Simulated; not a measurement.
Structure of liquid or glassy (it is in mid-quench) Si48N60 (periodic cell): The frame is taken from the quench, at a set temperature of 1485 K (mean kinetic temperature of the ramp that ends there 1619 K), run with the CHGNet potential and a short-range wall. N atoms were pushed apart under 1.9 Å during the dynamics, to hinder bonds among them. The volume is set by the preparation, not predicted. It is a model cell: composition and starting density were chosen by hand, and all elements were melted together. Formal charges leave 12 electrons over. Levels lie close to the Fermi energy in this frame, and no moments were tried. The stretch lasted under a few ps.

```xyz
108
Lattice="10.7491 0.0000 0.0000 0.0000 10.7491 0.0000 0.0000 0.0000 10.7491" Properties=species:S:1:pos:R:3 pbc="T T T"
Si     1.9658     4.9522     6.5755
Si     4.2745     9.3071     5.8396
Si     7.8702     1.2827     2.3099
Si     9.3288     7.8033     4.6575
Si     0.0987     8.0826     2.3892
Si     9.3850     5.2738     3.2581
Si     0.1470     1.5075     6.6172
Si     1.7452     1.6784    10.3568
Si     5.3494     6.6720     3.6516
Si     5.7792     7.3411     8.4565
Si     0.6954     6.0685     0.0296
Si     7.9648     0.2622     7.7418
Si     5.9671     0.7924     5.0710
Si     8.3897     5.4805     9.3201
Si     8.3256     7.8876     7.3530
Si     2.6203     7.1331     2.1583
Si    10.3602     8.1840     9.2379
Si     7.4396     5.6454     5.6366
Si     9.5298    10.4221     4.2308
Si     4.1254     2.0913     1.5128
Si     8.2790     3.7619     0.8045
Si     9.6821     2.6473     9.2829
Si     3.7756     9.6169     1.0110
Si     9.3205     9.9286     0.9187
Si     4.3536     3.3668     4.5124
Si     1.4417     9.0976     9.5973
Si     2.0511     2.6206     7.8706
Si     0.3092     9.3079     6.6389
Si     6.4277     3.0691     6.4671
Si     5.4630     8.0106     1.2728
Si     2.6876     4.4803    10.4047
Si     6.8517     3.7569     3.2650
Si     6.4019     0.2652    10.7062
Si     6.9304     9.4884     3.9532
Si     3.1919    10.3570     8.4690
Si     4.0116     4.6851     2.0428
Si     4.3124     4.7430     8.5044
Si     0.2572     3.0757     1.1543
Si     4.8933     2.2255     9.2906
Si     5.9511     9.3952     8.2117
Si     9.0290     3.3738     7.1343
Si     2.5624     0.9405     5.0232
Si     8.4780     6.8008     0.8037
Si     4.3184     6.2416     5.8852
Si     5.8167     5.1947     0.4664
Si    10.5273     2.3098     4.0484
Si     1.5254     0.5738     2.3996
Si     2.0198     8.3811     4.9165
N      2.9189     2.8055     0.5401
N      4.4811     9.7978     7.4426
N      9.2778     1.3115     3.5443
N      5.6829     5.0797     2.2728
N     10.4757     3.6806     3.1040
N      6.7279     0.4377     9.0339
N      5.7890     6.1780     5.1974
N      1.0387     7.4876     9.4187
N      5.8890     9.8566     5.4141
N      8.4633     9.2220     4.4126
N      1.7973     8.6034     3.1240
N      2.4861     4.2709     8.4523
N      7.2623     2.8581     1.7541
N      3.1663     0.2424     1.8995
N      5.3731     1.9131     0.1264
N      4.0994     1.6011     5.1173
N      1.8721     1.3398     6.6087
N      3.6551     7.9304     1.1666
N      8.8418     5.2154     1.5744
N      6.9397     1.4630     6.4765
N      5.4053     9.7474     0.8071
N      0.9653     4.2991     0.0794
N      6.7502     0.4405     3.3118
N     10.5454     9.7448    10.1549
N      3.8108     6.1573     3.0748
N      1.5600     9.7649     7.9533
N     10.4860    10.7212     5.8419
N     10.5263    10.0418     2.4372
N      5.4471     3.2471     8.0582
N      2.8069     9.9422     5.3073
N      7.6570     9.3455     7.7523
N      5.9665     3.3305     4.7043
N      7.4955     4.2416     6.7565
N      1.3347     1.5198     3.8196
N      7.4106     6.8908     8.5494
N      8.3055     7.0295     5.8668
N      7.9700     4.9746     4.2038
N      9.8883     8.4322     7.6881
N     10.2238     2.9763     5.9124
N      4.4624     5.1606    10.2714
N      9.0624     1.6006     7.9428
N      6.0177     8.2123     3.0942
N      9.1099     8.2748     1.4176
N      3.3362     7.5755     5.6487
N      3.2389     1.5912     8.7319
N      2.9519     9.9500    10.2642
N      3.4218     4.3980     5.7703
N      3.9239     3.1061     2.8069
N      9.8310     6.9239     3.3789
N      0.6323     2.4397     8.9672
N      9.5324     6.5750    10.1028
N      0.1944     8.0782     5.3245
N      9.3113     4.2943     8.5892
N      9.4706     2.5007     0.1282
N      1.1889     6.7006     1.3863
N      4.5347     6.1894     7.4470
N      7.3264     4.5269    10.4455
N      8.0095     0.3501     1.0780
N      6.5324     7.0389     0.4907
N      0.9250     1.6173     1.1615
```

Level of theory: PBE, scalar-relativistic without spin-orbit coupling (plane waves to 420 eV, PAW). Sampling: the zone centre alone; Fermi-Dirac width 0.1 eV; no spin polarisation. One k-point is coarse where levels lie close to the Fermi energy, as here: forces can move by some tenths of an eV/Å on a denser mesh.

### Question
What static pressure (without the ions' kinetic part) does the frame have on this sampling and cutoff?

### Answer
1.11 GPa

### Question
Give the DFT forces beside those of the CHGNet potential, and the mean absolute difference of the components.

### Answer

| atom | Fx | Fy | Fz | Fx CHGNet | Fy CHGNet | Fz CHGNet |
|---|---|---|---|---|---|---|
| Si1 | -0.95 | -1.14 | 0.66 | 0.32 | -0.68 | 0.09 |
| Si2 | 0.18 | -1.39 | 0.38 | -0.11 | -0.34 | -0.26 |
| Si3 | 0.24 | 2.94 | 5.65 | 0.12 | 2.87 | 5.21 |
| Si4 | 1.41 | -2.03 | 3.27 | 1.09 | -0.98 | 2.30 |
| Si5 | 0.73 | 0.55 | -0.63 | -0.24 | 1.16 | -0.18 |
| Si6 | 1.02 | -2.22 | -2.03 | 0.71 | -2.01 | -1.66 |
| Si7 | -0.51 | -0.61 | 0.58 | -0.68 | -0.70 | -0.04 |
| Si8 | 1.87 | 0.24 | -0.73 | 0.82 | 0.81 | -0.13 |
| Si9 | 1.28 | 0.51 | -2.90 | 0.54 | 0.01 | -2.56 |
| Si10 | -2.66 | -2.78 | -0.52 | -1.34 | -1.94 | 0.25 |
| Si11 | -0.26 | -1.51 | -5.51 | -1.89 | -0.92 | -4.02 |
| Si12 | -2.70 | 3.02 | 0.12 | -2.37 | 2.98 | -0.23 |
| Si13 | -1.40 | 1.69 | -0.22 | -0.70 | 1.34 | 0.07 |
| Si14 | -2.85 | 1.33 | -1.00 | -1.46 | 0.76 | -0.08 |
| Si15 | -1.10 | -1.84 | 1.07 | 0.24 | -0.93 | 0.53 |
| Si16 | -0.54 | 0.76 | 3.05 | -0.55 | 1.38 | 2.44 |
| Si17 | -7.05 | -1.34 | 1.73 | -4.17 | 0.29 | 1.96 |
| Si18 | -1.77 | -1.67 | 0.37 | -1.47 | -1.62 | 0.28 |
| Si19 | 4.84 | 4.43 | -1.57 | 4.01 | 3.85 | -1.76 |
| Si20 | -1.49 | -3.01 | -2.91 | -1.10 | -2.67 | -2.35 |
| Si21 | 2.53 | -0.76 | -1.01 | 1.88 | -0.52 | -0.55 |
| Si22 | 2.56 | 0.37 | -1.36 | 1.58 | 0.32 | -2.00 |
| Si23 | -3.30 | 3.19 | -1.02 | -2.34 | 2.11 | -0.62 |
| Si24 | 2.95 | -0.81 | 0.21 | 2.42 | -0.80 | 0.38 |
| Si25 | -5.80 | -3.15 | 2.02 | -4.03 | -2.66 | 1.11 |
| Si26 | 3.76 | 3.98 | 2.06 | 0.99 | 2.81 | 0.97 |
| Si27 | 0.32 | -0.01 | -0.21 | -0.08 | -1.23 | 0.42 |
| Si28 | -0.23 | -1.14 | 2.41 | -0.01 | -0.95 | 1.25 |
| Si29 | -3.04 | -1.71 | 1.45 | -1.89 | -1.56 | 0.58 |
| Si30 | 0.99 | 2.45 | 1.12 | -0.08 | 2.27 | 1.28 |
| Si31 | 0.01 | -0.80 | 2.50 | 0.52 | -1.75 | 1.25 |
| Si32 | -0.25 | 3.65 | -0.27 | -0.06 | 2.09 | -0.32 |
| Si33 | -0.40 | 1.10 | 2.09 | 0.14 | 0.07 | 1.62 |
| Si34 | -6.20 | 0.74 | -1.44 | -4.82 | 1.02 | -1.39 |
| Si35 | -1.09 | 2.24 | -0.05 | -0.95 | 1.14 | 0.39 |
| Si36 | -3.48 | 0.84 | 0.96 | -0.92 | 0.38 | 0.95 |
| Si37 | 0.87 | 0.44 | -1.58 | 0.47 | 0.54 | -1.18 |
| Si38 | -2.77 | 3.50 | 1.09 | -2.20 | 2.41 | 0.74 |
| Si39 | -1.72 | -1.32 | -1.63 | -0.92 | -1.30 | -0.95 |
| Si40 | 0.87 | 1.34 | -0.02 | 0.55 | 2.62 | 0.69 |
| Si41 | -1.22 | 0.83 | -1.88 | -0.77 | 0.53 | -0.72 |
| Si42 | -0.67 | -0.70 | 1.83 | -0.65 | -0.72 | 1.17 |
| Si43 | -1.91 | 1.03 | 0.46 | -0.68 | 0.79 | 0.36 |
| Si44 | -3.99 | -2.90 | -0.56 | -2.85 | -1.92 | -1.26 |
| Si45 | 4.27 | 3.04 | -0.40 | 3.64 | 1.78 | 0.67 |
| Si46 | 0.06 | 2.31 | 1.21 | 0.25 | 1.09 | 0.76 |
| Si47 | -1.13 | -1.07 | -1.53 | -0.99 | -1.10 | -1.10 |
| Si48 | -1.49 | 0.76 | -3.53 | -1.42 | 0.63 | -2.25 |
| N49 | -0.30 | 0.86 | -3.85 | 0.39 | 0.91 | -2.69 |
| N50 | -1.74 | 1.60 | 2.44 | -0.70 | 0.46 | 1.95 |
| N51 | -2.11 | -1.67 | 0.04 | -1.91 | -1.36 | 0.32 |
| N52 | 4.25 | -1.13 | 0.62 | 2.59 | -0.70 | 0.20 |
| N53 | -0.51 | 2.60 | -2.81 | -0.23 | 2.76 | -2.50 |
| N54 | -1.82 | -0.77 | 0.70 | -1.83 | -1.12 | 0.86 |
| N55 | 2.49 | -0.22 | -1.51 | 1.97 | -0.01 | -0.87 |
| N56 | 3.40 | -3.01 | 1.67 | 3.42 | -3.53 | 1.54 |
| N57 | -0.14 | -1.29 | -2.38 | -0.17 | -1.32 | -1.72 |
| N58 | 0.48 | -0.86 | 0.45 | 0.41 | -1.15 | 0.50 |
| N59 | -0.06 | -4.03 | 0.10 | 0.10 | -3.32 | -0.28 |
| N60 | 3.12 | 0.94 | 1.13 | 2.19 | 0.59 | -0.02 |
| N61 | -0.09 | -1.60 | 5.44 | -0.11 | -1.01 | 4.23 |
| N62 | 0.37 | 1.11 | 1.13 | 0.50 | 1.14 | 0.92 |
| N63 | 0.94 | -2.95 | 2.24 | 0.30 | -1.90 | 1.26 |
| N64 | 3.27 | 0.88 | -1.09 | 2.86 | 0.97 | -1.03 |
| N65 | -1.75 | 2.05 | -0.26 | -1.22 | 2.61 | 0.36 |
| N66 | 3.85 | 1.13 | -0.96 | 2.85 | 0.66 | -0.66 |
| N67 | 0.61 | 0.99 | 1.01 | 0.46 | 0.84 | 0.84 |
| N68 | -0.14 | -2.56 | -1.94 | -0.21 | -2.07 | -1.70 |
| N69 | 3.23 | 0.49 | -1.41 | 2.63 | 0.42 | -1.16 |
| N70 | -1.89 | 1.24 | 1.19 | -1.10 | 2.64 | 0.73 |
| N71 | -1.47 | -0.74 | 3.40 | -1.44 | -0.89 | 3.21 |
| N72 | -1.21 | -1.29 | 0.94 | -0.77 | -0.89 | 0.54 |
| N73 | -2.69 | 0.81 | 0.75 | -2.52 | 0.36 | 0.40 |
| N74 | 0.35 | -0.64 | 0.19 | 0.60 | -0.73 | 0.47 |
| N75 | -1.89 | 0.20 | -1.40 | -1.55 | 0.09 | -1.02 |
| N76 | 0.29 | -0.59 | 0.61 | 0.09 | -0.75 | 0.26 |
| N77 | -1.18 | 1.82 | -0.40 | -1.16 | 1.52 | -0.18 |
| N78 | -1.72 | 0.87 | -1.60 | -0.98 | 0.70 | -1.23 |
| N79 | -1.32 | 2.77 | -1.51 | -1.20 | 1.02 | -1.33 |
| N80 | 2.75 | -0.32 | 0.10 | 1.83 | 0.13 | 0.26 |
| N81 | 3.19 | 2.64 | -0.74 | 2.49 | 1.95 | -0.31 |
| N82 | 1.13 | -1.11 | 1.74 | 0.85 | -0.85 | 1.35 |
| N83 | 4.01 | -3.00 | -0.72 | 1.43 | -1.79 | -0.85 |
| N84 | 1.64 | 1.30 | -0.08 | 0.97 | 1.32 | 0.35 |
| N85 | 0.83 | -1.93 | -3.46 | 0.59 | -1.60 | -2.66 |
| N86 | 1.00 | -0.03 | -1.25 | 0.83 | 0.05 | -1.18 |
| N87 | 0.15 | -1.69 | -1.07 | 0.18 | -0.94 | -0.54 |
| N88 | -0.77 | -1.09 | -3.84 | -2.21 | -0.93 | -2.73 |
| N89 | 1.65 | 2.28 | 0.43 | 1.53 | 1.10 | 0.33 |
| N90 | -0.59 | -1.65 | -0.52 | -0.21 | -1.15 | -0.14 |
| N91 | 0.13 | -0.13 | -0.32 | 0.45 | 0.02 | -0.09 |
| N92 | 1.14 | 2.06 | -0.98 | 0.66 | 1.25 | -0.63 |
| N93 | 1.33 | -1.91 | 0.93 | 1.13 | -1.06 | 1.12 |
| N94 | -2.35 | -0.96 | -4.33 | -2.01 | -0.44 | -3.63 |
| N95 | 2.95 | 1.18 | -2.85 | 1.32 | 0.95 | -1.53 |
| N96 | 0.89 | 1.67 | 3.18 | 0.51 | 1.52 | 2.09 |
| N97 | 0.91 | -1.26 | -0.58 | 1.21 | -1.23 | -0.78 |
| N98 | 1.83 | -2.18 | 0.04 | 1.56 | -1.78 | -0.35 |
| N99 | 0.67 | 0.51 | 0.68 | 0.44 | 0.23 | 0.37 |
| N100 | 2.74 | 2.43 | 1.43 | 2.13 | 1.81 | 1.56 |
| N101 | 1.38 | -3.01 | -1.17 | 0.70 | -2.13 | -0.79 |
| N102 | -1.66 | 3.24 | 4.20 | -0.81 | 2.50 | 3.37 |
| N103 | -1.44 | 3.37 | 4.67 | -0.28 | 2.02 | 3.58 |
| N104 | 2.29 | -0.87 | 8.34 | 1.72 | -0.59 | 6.56 |
| N105 | -1.56 | 1.70 | -2.27 | -1.80 | 1.33 | -2.15 |
| N106 | 0.42 | -5.26 | -6.69 | 0.12 | -4.25 | -6.05 |
| N107 | 2.18 | -3.23 | -0.11 | 1.72 | -2.49 | -0.64 |
| N108 | -0.27 | -3.18 | 0.54 | 0.11 | -2.64 | -0.21 |
(forces in eV/Å)
Mean absolute difference 0.557 eV/Å against an r.m.s. DFT component of 2.13 eV/Å.
